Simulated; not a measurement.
**Li, alloy series**

The parent structure is Li in the bcc (W type) structure (space group Im-3m, No. 229; a = 3.4352 Å).

The other end (x = 1) is K in the bcc (W type) structure (space group Im-3m, No. 229): 73.56 Å³/atom, gap zero.

K replaces a fraction x of Li; each row is one arrangement (x, atoms in the cell, starting space group or random), fully relaxed.

Calculations: PBE, no spin-orbit coupling.

Notes on the quantities. mixing energy: to 0.01 eV only: unlike meshes or grids; deviation of the volume from the linear: Vegard-type) interpolation.

```json
[
 {"case": "base", "mixing energy": "–", "deviation of the volume from the linear": "–", "shortest interatomic distance": "5.622 bohr"},
 {"case": "x(K) = 0.25, 4 atoms, R-3m", "mixing energy": "+0.19 eV/atom", "deviation of the volume from the linear": "-5.8 %", "shortest interatomic distance": "6.509 bohr"},
 {"case": "x(K) = 0.25, 4 atoms, Cmmm", "mixing energy": "+0.10 eV/atom", "deviation of the volume from the linear": "-5.6 %", "shortest interatomic distance": "5.529 bohr"},
 {"case": "x(K) = 0.5, 4 atoms, Fd-3m", "mixing energy": "+0.16 eV/atom", "deviation of the volume from the linear": "-6.8 %", "shortest interatomic distance": "7.265 bohr"},
 {"case": "x(K) = 0.75, 4 atoms, Immm", "mixing energy": "+0.10 eV/atom", "deviation of the volume from the linear": "-1.8 %", "shortest interatomic distance": "7.274 bohr"}
]
```

These are small ordered cells, not random alloys; other orderings at the same x differ. Stability against distortions was not tested. Under x(K) = 0.25, 4 atoms, Cmmm the cell changed shape so far that it is another structure.
